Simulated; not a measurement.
**Lu: response to strain**

The reference is Lu in the hcp (Mg type) structure (space group P6_3/mmc, No. 194; a = 3.5062 Å, c = 5.4820 Å; relaxed with 0.1 eV smearing). Axes: x lies along a and z along c of the hexagonal cell.

Strains are applied to the cell and any free atomic positions relax; under biaxial strain the out-of-plane vector relaxes too.

All numbers come from Kohn–Sham DFT with the PBE functional, run with PAW and 420 eV plane waves, no SOC.

Notes on the quantities. pressure: mean of the normal stresses, compression positive.

```csv
variant,volume per atom,pressure
base,29.18 Å³,0.0 GPa
"biaxial strain −2.50 %, plane normal [001], relaxed out of plane",28.10 Å³,1.9 GPa
"biaxial strain −2.00 %, plane normal [001], relaxed out of plane",28.31 Å³,1.5 GPa
"biaxial strain −1.50 %, plane normal [001], relaxed out of plane",28.52 Å³,1.1 GPa
"biaxial strain −1.00 %, plane normal [001], relaxed out of plane",28.74 Å³,0.7 GPa
"biaxial strain −0.50 %, plane normal [001], relaxed out of plane",28.96 Å³,0.4 GPa
"biaxial strain +0.50 %, plane normal [001], relaxed out of plane",29.41 Å³,-0.4 GPa
"biaxial strain +1.00 %, plane normal [001], relaxed out of plane",29.63 Å³,-0.7 GPa
"biaxial strain +2.50 %, plane normal [001], relaxed out of plane",30.32 Å³,-1.7 GPa
"biaxial strain +3.00 %, plane normal [001], relaxed out of plane",30.55 Å³,-2.0 GPa
```

No phonon test of stability was made.
